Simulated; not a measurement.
For zinc blende ZnSe at 375 K, quasi-harmonic lattice dynamics with the program, PBE functional, plane-wave PAW gives a volume expansion coefficient α_V = 31.24 × 10⁻⁶ K⁻¹, an isothermal bulk modulus B_T = 52.2 GPa, a molar volume V_m = 28.713 cm³/mol and C_V = 48.44 J/(mol K). Dynamical quadrupoles are not included in the interpolation of the phonons between the solved wave vectors.

Q: Work out the Grüneisen parameter, C_P and the adiabatic bulk modulus.

A: γ = α_V B_T V_m / C_V = 0.97. C_P − C_V = α_V² B_T V_m T = 0.55 J/(mol K), so C_P = 48.99 J/(mol K). B_S = B_T C_P/C_V = B_T (1 + α_V γ T) = 52.8 GPa.
